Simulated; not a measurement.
The reference is As (space group Cmce, No. 64; layered, stacked along the Cartesian y axis).

```yaml
crystal:
  lattice:
    - [1.82790, -5.56367, 0.00000]
    - [1.82790, 5.56367, 0.00000]
    - [0.00000, 0.00000, 4.62748]
  atoms:
    - { symbol: As, position: [0.10728, 0.89272, 0.06980] }
    - { symbol: As, position: [0.89272, 0.10728, 0.93020] }
    - { symbol: As, position: [0.39272, 0.60728, 0.56980] }
    - { symbol: As, position: [0.60728, 0.39272, 0.43020] }
```

Calculations: r2SCAN+rVV10 (PAW; 500 eV plane waves; spin-orbit coupling left out).

One change was made to it. Results:

The density shrinks by 2.68 g/cm³, from 5.29 g/cm³ to 2.61 g/cm³; the shortest interatomic distance drops by 0.2606 Å (2.473 Å → 2.213 Å); the band gap remains zero.

Task: Which of these changes matches the shifts?
A. As → P
B. As → Fe
C. As → Bi

Result: A, As → P. For comparison, the density in the other runs: As → Bi gives 9.83 g/cm³; As → Fe gives 7.44 g/cm³.

The magnetic state is the one reached from the starting moments; the real material's order can differ, and small cells can't hold many antiferromagnetic ones. With Bi present, leaving out spin-orbit coupling can change the band edges. Whether these cells are dynamically stable was not tested. For Bi and Fe in this form, whether it has been made was not checked. Fe (to Fmmm) changed shape or symmetry markedly on relaxing and may have left the parent's structure type. Gaps under 0.05 eV, about the width of the smearing, are given as zero. This is not the structure that As has at room temperature and ambient pressure. This is not the structure that Bi has at room temperature and ambient pressure. This is not the structure that Fe has at room temperature and ambient pressure. The zero or small gap of P can change with the level of theory.
